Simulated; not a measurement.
Where the default PAW files enter, the runs use the earlier of the program's two default sets.

Evanescent states of BAs (F-43m, zinc blende, 2 atoms a cell, 14.0 Å³ an atom, -3 GPa at this level) along the normal of (001)

Computed with r2SCAN (plane waves, PAW).

The gap is the functional's own, uncorrected, and κ follows it; spin-orbit coupling is left out.

Energies count from the valence-band top; κ is the least over a 10×10 mesh across the current.

```csv
E (eV),κ (1/Å),where
0.04,0.046,Γ
0.12,0.079,Γ
0.20,0.101,Γ
0.28,0.118,Γ
0.36,?,Γ
0.44,?,Γ
0.52,?,Γ
0.60,?,Γ
0.68,?,Γ
0.76,?,off Γ
0.84,?,off Γ
0.92,?,off Γ
1.00,?,off Γ
1.08,0.129,off Γ
1.16,0.112,off Γ
1.24,0.092,off Γ
1.32,0.065,off Γ
```

Problem. Some entries are withheld; supply them.

Solution. 
- 0.36, κ (1/Å): 0.133
- 0.44, κ (1/Å): 0.146
- 0.52, κ (1/Å): 0.157
- 0.60, κ (1/Å): 0.166
- 0.68, κ (1/Å): 0.174
- 0.76, κ (1/Å): 0.179
- 0.84, κ (1/Å): 0.169
- 0.92, κ (1/Å): 0.157
- 1.00, κ (1/Å): 0.144
